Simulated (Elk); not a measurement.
**Elk run on AlNi3 (Pm-3m, 4 atoms in the cell): self-consistent single point**

Method of the run: Elk with PBE, all-electron FP-LAPW, Elk's shipped species files, default APW+lo basis.

Input:

```
tasks
  0

xctype
  20

spinpol
  .true.

reducebf
  0.7

rgkmax
  7.0

nempty
  10

stype
  0

swidth
  0.00367493

scale
  6.668252009

avec
    1.0000000000    0.0000000000    0.0000000000
    0.0000000000    1.0000000000    0.0000000000
    0.0000000000    0.0000000000    1.0000000000

sppath
  './'

atoms
  2   : nspecies
  'Al.in'   : spfname
  1   : natoms; atposl, bfcmt below
  0.0000000000  0.0000000000  0.0000000000    0.0 0.0 0.0
  'Ni.in'   : spfname
  3   : natoms; atposl, bfcmt below
  0.0000000000  0.5000000000  0.5000000000    0.0 0.0 -0.5
  0.5000000000  0.0000000000  0.5000000000    0.0 0.0 -0.5
  0.5000000000  0.5000000000  0.0000000000    0.0 0.0 -0.5

ngridk
  8 8 8
```

Log, with long lists cut:

```
│ Elk code version 10.2.4 │

All units are atomic (Hartree, Bohr, etc.)

│ Ground-state run starting from atomic densities │

Lattice vectors :
   6.668252009       0.000000000       0.000000000
   0.000000000       6.668252009       0.000000000
   0.000000000       0.000000000       6.668252009

Unit cell volume      :    296.5077255
Brillouin zone volume :   0.8365725142

Muffin-tin inner radius fraction :   0.1000000000E-01

Nuclei treated as point charges

Species :    1 (Al)
 parameters loaded from : Al.in
 name : aluminium
 nuclear charge    :   -13.00000000
 electronic charge :    13.00000000
 atomic mass :    49184.33492
 muffin-tin radius :    2.200000000
 number of radial points in muffin-tin :    397
 atomic positions (lattice), magnetic fields (Cartesian) :
   1 :   0.00000000  0.00000000  0.00000000    0.00000000  0.00000000  0.00000000

Species :    2 (Ni)
 parameters loaded from : Ni.in
 name : nickel
 nuclear charge    :   -28.00000000
 electronic charge :    28.00000000
 atomic mass :    106991.5230
 muffin-tin radius :    2.332583107
 number of radial points in muffin-tin :    497
 atomic positions (lattice), magnetic fields (Cartesian) :
   1 :   0.00000000  0.50000000  0.50000000    0.00000000  0.00000000 -0.50000000
   2 :   0.50000000  0.00000000  0.50000000    0.00000000  0.00000000 -0.50000000
   3 :   0.50000000  0.50000000  0.00000000    0.00000000  0.00000000 -0.50000000

Total number of atoms per unit cell :    4

Spin treatment :
 spin-polarised
 global magnetic field (Cartesian) :    0.000000000       0.000000000       0.000000000
 collinear magnetisation in z-direction

Number of Bravais lattice symmetries :   48
Number of crystal symmetries         :   48
Crystal has inversion symmetry
Real symmetric eigensolver will be used

k-point grid :      8     8     8
k-point offset :    0.000000000       0.000000000       0.000000000
   [... lines left out ...]
Maximum |G| for potential and density :    12.00000000
 potential will be trimmed for |G| > 2 gkmax
Constant for pseudocharge density :    7
Radial integration step length :    4

G-vector grid sizes :     27    27    27
Number of G-vectors :     8709

Maximum angular momentum used for
 APW functions                      :    8
 outer part of muffin-tin           :    6
 inner part of muffin-tin           :    1

Total nuclear charge    :   -97.00000000
Total core charge       :    40.00000000
Total valence charge    :    57.00000000
Total excess charge     :    0.000000000
Total electronic charge :    97.00000000

Effective Wigner radius, rₛ :   0.9003096185

Number of empty states         :   40
Total number of valence states :  138
Total number of core states    :   40

Total number of local-orbitals :   58

Exchange-correlation functional :     20     0     0
 Perdew-Burke-Ernzerhof, Phys. Rev. Lett. 77, 3865 (1996)
 gradient requirement :    1
 generalised gradient approximation (GGA)

Smearing type :    0
 Gaussian
Smearing width :   0.3674930000E-02
Effective electronic temperature (K) :    1160.451112

Mixing type :    3
 Broyden mixing, J. Phys. A: Math. Gen. 17, L317 (1984)

Kohn-Sham potential initialised from atomic data
│ Self-consistent loop started │
│ Loop number : 1 │
 total energy                :     -4814.12592676
 total moment                :    2.810664826
│ Loop number : 2 │
 total energy                :     -4814.23586569
 total moment                :    2.800050916
RMS change in Kohn-Sham potential (target) :    2.119068962     (  0.1000000000E-05)
Absolute change in total energy (target)   :   0.1099389274     (  0.1000000000E-03)
│ Loop number : 3 │
 total energy                :     -4805.67169300
 total moment                :    1.509852167
RMS change in Kohn-Sham potential (target) :    1.135808575     (  0.1000000000E-05)
Absolute change in total energy (target)   :    8.536687963     (  0.1000000000E-03)
│ Loop number : 4 │
 total energy                :     -4811.01964132
 total moment                :   0.7650096725
RMS change in Kohn-Sham potential (target) :   0.3824292075     (  0.1000000000E-05)
Absolute change in total energy (target)   :    3.213776338     (  0.1000000000E-03)
│ Loop number : 5 │
 total energy                :     -4800.91926948
   [... lines left out ...]
 total moment                :   0.7346823508
RMS change in Kohn-Sham potential (target) :   0.3602508090E-05 (  0.1000000000E-05)
Absolute change in total energy (target)   :   0.1392996091E-04 (  0.1000000000E-03)
│ Loop number : 21 │
 total energy                :     -4805.59127908
 total moment                :   0.7345087726
RMS change in Kohn-Sham potential (target) :   0.3229819086E-05 (  0.1000000000E-05)
Absolute change in total energy (target)   :   0.6910502634E-05 (  0.1000000000E-03)
│ Loop number : 22 │
 total energy                :     -4805.59128112
 total moment                :   0.7339580108
RMS change in Kohn-Sham potential (target) :   0.1533496908E-05 (  0.1000000000E-05)
Absolute change in total energy (target)   :   0.3768798706E-05 (  0.1000000000E-03)
│ Loop number : 23 │
 total energy                :     -4805.59127668
 total moment                :   0.7336475543
RMS change in Kohn-Sham potential (target) :   0.5973874050E-06 (  0.1000000000E-05)
Absolute change in total energy (target)   :   0.3495897545E-05 (  0.1000000000E-03)
Convergence targets achieved

│ Loop number : 24 │

Energies :
 Fermi                       :     0.305294666504
 sum of eigenvalues          :     -2747.05300749
 electron kinetic            :      4878.40037951
 core electron kinetic       :      4340.53336186
 Coulomb                     :     -9474.20859119
 Coulomb potential           :     -7353.27116770
 nuclear-nuclear             :     -641.826706999
 electron-nuclear            :     -10311.4926007
 Hartree                     :      1479.11071649
 Madelung                    :     -5797.57300734
 xc potential                :     -272.175874100
 xc effective B-field        :    -0.634018740370E-02
 external B-field            :      0.00000000000
 exchange                    :     -205.291550318
 correlation                 :     -4.49151163156
 total energy                :     -4805.59127362
 (external B-field energy excluded from total)

Density of states at Fermi energy :    96.01780060
 (states/Hartree/unit cell)

Estimated indirect band gap :   0.1291063089E-02
 from k-point     34 to k-point      1
Estimated direct band gap   :   0.2114481957E-02
 at k-point     10

Charges :
 core                        :    40.00000000
 valence                     :    57.00000000
 interstitial                :    3.570670859
 muffin-tins (core leakage)
  species :    1 (Al)
   atom    1                 :    11.40151454     (  0.4822251912E-03)
  species :    2 (Ni)
   atom    1                 :    27.34260487     (  0.4083219817E-03)
   atom    2                 :    27.34260487     (  0.4083219817E-03)
   atom    3                 :    27.34260487     (  0.4083219817E-03)
 total in muffin-tins        :    93.42932914
 total calculated charge     :    96.97542303
 total charge                :    97.00000000
 error                       :   0.2457697139E-01

Moments :
 interstitial                :  -0.4011689226E-01
 muffin-tins
  species :    1 (Al)
   atom    1                 :  -0.1606812139E-01
  species :    2 (Ni)
   atom    1                 :   0.2632203721
   atom    2                 :   0.2632203721
   atom    3                 :   0.2632203721
 total in muffin-tins        :   0.7735929950
 total moment                :   0.7334761028

│ Self-consistent loop stopped │
```

The run converged in 24 iterations. The count includes the last loop, which Elk runs after its targets are met.

The starting cell comes from a database of computed structures (which also holds hypothetical and non-ambient phases and stackings), without a prior relaxation at this level. Its lattice was rescaled by a random factor within 2.5 % of one. The run ended as a weakly ferromagnetic metal with small parallel moments on the Ni atoms, a state that need not be the lowest. Values depend on the basis (sphere radii, cutoffs, local orbitals), which need not be converged. The log's line on a gap gives a spacing of levels on this mesh, which the program prints for metals too.

Cost on one core of a shared machine: roughly 60 s.
